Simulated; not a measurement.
Cell and atoms of amorphous Al30O48H6:

```xyz
84
Lattice="9.6356 0.0000 0.0000 0.0000 9.6356 0.0000 0.0000 0.0000 9.6356" Properties=species:S:1:pos:R:3 pbc="T T T"
Al     9.1049     2.9576     1.8162
Al     7.0200     2.5805     4.6294
Al     0.2838     1.6456     5.8620
Al     0.1442     8.0463     5.1916
Al     3.6047     6.0891     7.0770
Al     3.2869     7.0817     4.3324
Al     5.6657     3.7118     7.4836
Al     0.9458     1.1340     8.8313
Al     2.0520     0.6150     1.6296
Al     4.0832     4.8556     1.9738
Al     6.6597     9.2541     0.4124
Al     6.0711     6.2475     9.0354
Al     4.3988     2.2656     2.8402
Al     7.1949     7.3086     3.7089
Al     8.3304     4.0769     8.6621
Al     7.3253     1.1307     7.4077
Al     9.0555     8.7229     1.8303
Al     2.3248     9.0008     6.5503
Al     1.5593     3.2180     3.4223
Al     5.6060     5.2159     4.9096
Al     4.9244     0.2901     5.1841
Al     2.0665     6.9514     1.2643
Al     9.4856     8.3794     8.5887
Al     8.3986     6.0530     6.5117
Al     4.5065     1.7259     0.0579
Al     6.8590     4.5880     2.0494
Al     4.3476     8.9787     2.3979
Al     5.0541     8.9840     7.6775
Al     9.5140     5.8919     3.1493
Al     1.2226     3.9025     6.7686
O      0.2629     2.8344     0.0110
O      7.5014     5.6690     8.1840
O      7.9530     3.9875     0.7813
O      8.7419     0.5136     8.2503
O      7.7147     3.1179     3.1034
O      1.9698     7.6194     5.3413
O      5.2246     0.4323     1.2997
O      2.8577     5.3370     0.6385
O      4.3904     8.5259     4.2108
O      0.8645     0.0817     5.4416
O      5.5542     1.6176     4.1331
O      6.0944     3.7359     5.7365
O      5.6681     5.6233     1.0089
O      3.7289     0.5421     6.4735
O      6.2344     9.5464     6.3538
O      8.5139     8.4997     3.7389
O      4.0423     5.8380     5.3650
O      7.1237     2.8905     8.0404
O      5.0031     5.3225     7.8899
O      5.7429     7.9586     8.9970
O      9.4338     6.2051     4.8951
O      3.7123     7.8312     7.3012
O      5.8760     0.7362     8.6652
O      0.5944     9.6310     0.7956
O      3.3096     0.8791     2.9258
O      0.9488     6.9498     9.3387
O      1.4328     9.2090     8.0385
O      9.2528     4.5177     7.1329
O      0.5037     4.3690     2.5670
O      4.8529     3.0518     1.2752
O      3.1883     6.3235     2.7631
O      7.8096     5.9638     2.7227
O      8.1541     8.1377     0.3344
O      7.8182     0.5926     1.6368
O      5.5015     4.6730     3.2602
O      6.8328     6.4500     5.2815
O      1.0808     3.1428     5.1107
O      9.0581     7.6700     6.9035
O      8.1232     1.7703     5.7600
O      5.9651     7.8305     2.4062
O      3.2268     3.5878     3.1400
O      2.9157     8.5237     1.4526
O      0.5983     7.2744     2.2897
O      2.6919     1.4466     0.1437
O      0.8321     1.8726     2.5160
O      2.2652     5.0823     7.4795
O      4.3123     2.6823     8.0202
O      1.1265     2.2092     7.3533
H      3.9268     2.0057     7.3906
H      1.1226     3.2946     0.1028
H      2.7805     5.0177     9.3497
H      1.2942     6.3785     8.6210
H      5.8434     6.9902     1.8355
H      7.2722     0.9184     2.3701
```

The numbers are results of PBE, scalar-relativistic without spin-orbit coupling (plane waves to 420 eV, PAW), not measurements.

It comes from a melt-quench run on a machine-learned potential (CHGNet), relaxed afterwards by DFT. O atoms were pushed apart under 1.9 Å during the dynamics, to hinder bonds among them. The hot cell started wider than the set density and was brought back towards it in steps. It is the lowest in DFT energy of 2 quenches. It is a model cell: composition and starting density were chosen by hand, and all elements were melted together. No dispersion term was used. A short ab initio anneal came between quench and relaxation. Its density started from a set value of 2.95 and ended at 2.94 g/cm³. The quench (nominally 180 K/ps over its main leg) was far faster than any real one, so the model tends to hold more defects than a real film. A cell of this size samples the disorder only roughly. The volume was free in the relaxation, at fixed shape. Stress components on the final sampling reach 1.7 GPa.

Cut-offs for bonds: Al-Al 2.66 Å, Al-O 2.30 Å, Al-H 1.82 Å, O-O 1.58 Å, O-H 1.24 Å, H-H 0.90 Å. Two cations that share two anions don't count as bonded, nor two that share one unless they lie closer than Al-Al 2.59 Å.

**Question.** Give the coordination numbers, mean bond lengths and angles.

**Answer.** 
| Item | Result |
|---|---|
| Mean coordination of Al by anions | 4.63 (13 with 4, 15 with 5, 2 with 6) |
| Mean coordination of O | 3.02 (1 with 2, 45 with 3, 2 with 4) |
| Mean coordination of H | 1.00 (6 with 1) |
| Mean Al-O bond | 1.857 Å (spread 0.091 Å, 139 counted) |
| Mean O-H bond | 0.989 Å (spread 0.018 Å, 6 counted) |
| Bond angle at Al | mean 107.4°, spread 23.9° |
| Bond angle at O | mean 115.8°, spread 15.8° |

**Question.** List the pairs of like atoms that count as bonded by the rules above.

**Answer.** There are none by these rules.

**Question.** What Bader charges do the atoms carry, from a run on the zone centre alone?

**Answer.** Means (range): Al +2.53 e (+2.51 to +2.55), O -1.66 e (-1.71 to -1.43), H +0.59 e (+0.56 to +0.62).
```
atom  charge (e)
----  ----------
Al1        +2.53
Al2        +2.53
Al3        +2.52
Al4        +2.53
Al5        +2.53
Al6        +2.53
Al7        +2.53
Al8        +2.55
Al9        +2.53
Al10       +2.55
Al11       +2.53
Al12       +2.53
Al13       +2.52
Al14       +2.51
Al15       +2.53
Al16       +2.53
Al17       +2.53
Al18       +2.53
Al19       +2.53
Al20       +2.52
Al21       +2.52
Al22       +2.54
Al23       +2.55
Al24       +2.53
Al25       +2.53
Al26       +2.55
Al27       +2.53
Al28       +2.52
Al29       +2.53
Al30       +2.52
O31        -1.45
O32        -1.68
O33        -1.67
O34        -1.66
O35        -1.68
O36        -1.69
O37        -1.68
O38        -1.47
O39        -1.70
O40        -1.68
O41        -1.70
O42        -1.71
O43        -1.64
O44        -1.65
O45        -1.68
O46        -1.68
O47        -1.71
O48        -1.69
O49        -1.70
O50        -1.69
O51        -1.68
O52        -1.68
O53        -1.70
O54        -1.68
O55        -1.69
O56        -1.45
O57        -1.68
O58        -1.68
O59        -1.70
O60        -1.68
O61        -1.67
O62        -1.70
O63        -1.66
O64        -1.43
O65        -1.69
O66        -1.69
O67        -1.70
O68        -1.68
O69        -1.69
O70        -1.52
O71        -1.69
O72        -1.68
O73        -1.69
O74        -1.67
O75        -1.67
O76        -1.64
O77        -1.50
O78        -1.69
H79        +0.62
H80        +0.58
H81        +0.60
H82        +0.58
H83        +0.61
H84        +0.56
```
